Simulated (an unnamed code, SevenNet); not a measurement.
For PbI2 (R-3m, No. 166, layered, 6 atoms in the primitive cell; a and c are those of the hexagonal cell with 18 atoms; start COD 9009143), the machine-learned potential SevenNet-0 (trained on PBE and PBE+U data) gives:

* **lattice parameter a**: 4.677 Å
* **c axis length**: 47.621 Å

Question: What does r²SCAN (unnamed code, plane waves, PAW) give for the same quantities?

Answer: 
- lattice constant a: 4.628 Å (decreases by 1.0 %)
- lattice parameter c: 43.933 Å (falls by 7.7 %)

Changes are worked out from the printed values. The c axis runs across the van der Waals gaps between the layers, and neither level has a dispersion correction, so c is much less certain than a.

Unless a cell is named, each level is at its own relaxed cell (SevenNet-0 50.12, r²SCAN 45.26 Å³/atom).

Levels without +SOC leave out spin–orbit coupling, which shifts energies and cells of such heavy elements.

Caveats: the relaxation could not lower the start's symmetry, so the cell can be a saddle point above a distorted one (SevenNet-0). The unnamed code's density-functional and Hartree–Fock values are scalar-relativistic unless marked +SOC, with PAW data made under PBE.
